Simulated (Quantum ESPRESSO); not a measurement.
Output of a Quantum ESPRESSO run (abridged):

```
     Message from routine setup:
     using ibrav=0 with symmetry is DISCOURAGED, use correct ibrav instead
     G-vector sticks info
     --------------------
     sticks:   dense  smooth     PW     G-vecs:    dense   smooth      PW
     Sum        2245    2245    637                70913    70913   10417

     bravais-lattice index     =            0
     lattice parameter (alat)  =      10.4565  a.u.
     unit-cell volume          =     808.4322 (a.u.)^3
     number of atoms/cell      =            6
     number of atomic types    =            2
     number of electrons       =        34.00
     number of Kohn-Sham states=           21
     kinetic-energy cutoff     =      75.0000  Ry
     charge density cutoff     =     300.0000  Ry
     scf convergence threshold =      1.0E-10
     mixing beta               =       0.7000
     number of iterations used =            8  plain     mixing
     Exchange-correlation= SLA  PW   NOGX NOGC
                           (   1   4   0   0   0   0   0)

     crystal axes: (cart. coord. in units of alat)
               a(1) = (   0.000000   0.707107   0.707107 )
               a(2) = (   0.707107   0.000000   0.707107 )
               a(3) = (   0.707107   0.707107   0.000000 )

     reciprocal axes: (cart. coord. in units 2 pi/alat)
               b(1) = ( -0.707107  0.707107  0.707107 )
               b(2) = (  0.707107 -0.707107  0.707107 )
               b(3) = (  0.707107  0.707107 -0.707107 )

     ./Y.upf
     Pseudo is Norm-conserving + core correction, Zval = 11.0
     Using radial grid of 1724 points,  6 beta functions with:

     ./Al.upf
     Pseudo is Norm-conserving + core correction, Zval =  3.0
     Using radial grid of 1854 points,  6 beta functions with:

     atomic species   valence    mass     pseudopotential
     Y                11.00    88.90580     Y ( 1.00)
     Al                3.00    26.98150     Al( 1.00)

     48 Sym. Ops., with inversion, found (24 have fractional translation)

   Cartesian axes

     site n.     atom                  positions (alat units)
         1        Y      tau(   1) = (   1.0606602   1.0606602   1.0606602  )
         2        Y      tau(   2) = (   0.7071068   0.7071068   0.7071068  )
         3        Al     tau(   3) = (   0.5303301   0.1767767   0.5303301  )
         4        Al     tau(   4) = (   0.1767767   0.1767767   0.1767767  )
         5        Al     tau(   5) = (   0.1767767   0.5303301   0.5303301  )
         6        Al     tau(   6) = (   0.5303301   0.5303301   0.1767767  )

     number of k points=     8  Fermi-Dirac smearing, width (Ry)=  0.0073
                       cart. coord. in units 2pi/alat
        k(    1) = (   0.0000000   0.0000000   0.0000000), wk =   0.0312500
        k(    2) = (   0.1767767   0.1767767  -0.1767767), wk =   0.2500000
        k(    3) = (  -0.3535534  -0.3535534   0.3535534), wk =   0.1250000
   [... 5 lines left out ...]

     Dense  grid:    70913 G-vectors     FFT dimensions: (  60,  60,  60)

     Initial potential from superposition of free atoms

     starting charge      33.9837, renormalised to      34.0000

     Self-consistent Calculation

     iteration #  1     ecut=    75.00 Ry     beta= 0.70
     Davidson diagonalization with overlap
     ethr =  1.00E-02,  avg # of iterations =  2.9

     Threshold (ethr) on eigenvalues was too large:
     Diagonalizing with lowered threshold

     Davidson diagonalization with overlap
     ethr =  1.04E-04,  avg # of iterations =  7.1

     total energy              =    -182.58577767 Ry
     estimated scf accuracy    <       0.04519246 Ry

     iteration #  2     ecut=    75.00 Ry     beta= 0.70
     Davidson diagonalization with overlap
     ethr =  1.33E-04,  avg # of iterations =  3.1

     total energy              =    -182.58928290 Ry
     estimated scf accuracy    <       0.01934706 Ry

     iteration #  3     ecut=    75.00 Ry     beta= 0.70
     Davidson diagonalization with overlap
     ethr =  5.69E-05,  avg # of iterations =  2.9

     total energy              =    -182.59446078 Ry
     estimated scf accuracy    <       0.00166619 Ry

   [... 7 blocks of this kind left out ...]

     iteration # 11     ecut=    75.00 Ry     beta= 0.70
     Davidson diagonalization with overlap
     ethr =  4.84E-13,  avg # of iterations =  5.6

     total energy              =    -182.59464786 Ry
     estimated scf accuracy    <          3.0E-10 Ry

     iteration # 12     ecut=    75.00 Ry     beta= 0.70
     Davidson diagonalization with overlap
     ethr =  4.84E-13,  avg # of iterations =  2.0

     End of self-consistent calculation

          k = 0.0000 0.0000 0.0000 (  8801 PWs)   bands (ev):

   -32.8688 -32.7783 -13.0597 -13.0597 -13.0597 -12.7978 -12.7978 -12.7978
     0.1259   5.6046   6.6067   6.6067   6.6067   6.9661   6.9661   6.9661
     7.2823   7.2823   9.9265  11.8612  11.8612

          k = 0.1768 0.1768-0.1768 (  8883 PWs)   bands (ev):

   -32.8593 -32.7878 -13.0778 -13.0778 -13.0651 -12.7999 -12.7798 -12.7798
     0.5805   4.0055   5.8517   5.8517   6.1092   7.3101   7.3101   8.3815
     8.3815   8.7541  10.5854  11.4210  11.9046

   [... 6 blocks of this kind left out ...]

     the Fermi energy is     9.3583 ev

!    total energy              =    -182.59464786 Ry
     estimated scf accuracy    <          5.4E-11 Ry
     smearing contrib. (-TS)   =      -0.00672416 Ry
     internal energy E=F+TS    =    -182.58792370 Ry

     The total energy is F=E-TS. E is the sum of the following terms:
     one-electron contribution =     -40.95311630 Ry
     hartree contribution      =      32.43523731 Ry
     xc contribution           =     -40.72577532 Ry
     ewald contribution        =    -133.34426939 Ry

     convergence has been achieved in  12 iterations

     Forces acting on atoms (cartesian axes, Ry/au):

     atom    1 type  1   force =     0.00000000    0.00000000   -0.00000000
   [... zero for the other atoms too ...]

     Total force =     0.000000     Total SCF correction =     0.000000

          total   stress  (Ry/bohr**3)                   (kbar)     P=      -27.81
  -0.00018906   0.00000000   0.00000000          -27.81        0.00        0.00
   0.00000000  -0.00018906   0.00000000            0.00      -27.81        0.00
   0.00000000   0.00000000  -0.00018906            0.00        0.00      -27.81

   JOB DONE.
```

Q: Write an input that gives this output.

A: Other spellings and defaults could give the same log, and not every line can be read from it. The input that was run (DFT, LDA (PW92), plane waves, PseudoDojo standard norm-conserving (LDA) pseudopotentials):

```fortran
&control
  calculation = 'scf'
  prefix = 'YAl2'
  outdir = './tmp/'
  pseudo_dir = './'
  tprnfor = .true.
  tstress = .true.
/
&system
  ibrav = 0
  nat = 6
  ntyp = 2
  ecutwfc = 75
  occupations = 'smearing'
  smearing = 'fd'
  degauss = 0.0073499
/
&electrons
  conv_thr = 1.0d-10
/
ATOMIC_SPECIES
Y     88.9058  Y.upf
Al    26.9815  Al.upf
CELL_PARAMETERS bohr
   0.0000000000     7.3938595982     7.3938595982
   7.3938595982     0.0000000000     7.3938595982
   7.3938595982     7.3938595982     0.0000000000
ATOMIC_POSITIONS angstrom
Y     5.8689930000    5.8689930000    5.8689930000
Y     3.9126620000    3.9126620000    3.9126620000
Al    2.9344965000    0.9781655000    2.9344965000
Al    0.9781655000    0.9781655000    0.9781655000
Al    0.9781655000    2.9344965000    2.9344965000
Al    2.9344965000    2.9344965000    0.9781655000
K_POINTS automatic
4 4 4  0 0 0
```

The starting cell comes from a database of computed structures (which also holds hypothetical and non-ambient phases and stackings), without a prior relaxation at this level. Its lattice was rescaled by up to half a per cent.
